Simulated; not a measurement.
# How well does each level of theory give the band gap of rutile ZnF₂?

Reference value: 7.5 ± 0.5 eV (measured, temperature not stated, midpoint of the printed range; as tabulated in Kurzydłowski et al. (2020), arXiv:1912.01850).

### Question
What do LDA, PBE, PBE-D3(BJ), r²SCAN, B3LYP (VWN-RPA form) give, and how far is each from the reference?

### Answer

```
level (code)                      value (eV)  cell (Å³/atom)  difference (eV)
-----------------------------  -------------  --------------  ---------------
LDA                   3.34 (direct)           11.56            -4.16
PBE                   3.56 (direct)           11.56            -3.94
PBE-D3(BJ)                     3.53           11.96            -3.97
r²SCAN                4.25 (direct)           11.56            -3.25
B3LYP (VWN-RPA form)  6.28 (direct)           11.56            -1.22
```

The levels aren't ranked against this reference (a reference that its source doubts or gives as a wide range).

Semilocal Kohn–Sham gaps run low as a rule, and all computed gaps are for a static lattice, while measured ones hold electron–phonon shifts unless said otherwise.  PBE-D3(BJ): the gap is read on the k mesh or supercell of the run alone and can be too large. Values are at the measured cell; PBE-D3(BJ) at the level's own relaxed cell. Cutoffs and k meshes differ between the levels. The program's density-functional and Hartree–Fock values are scalar-relativistic unless marked +SOC, with PAW data made under PBE.

Differences are worked out from the printed values.

The program is a code for electronic structure.
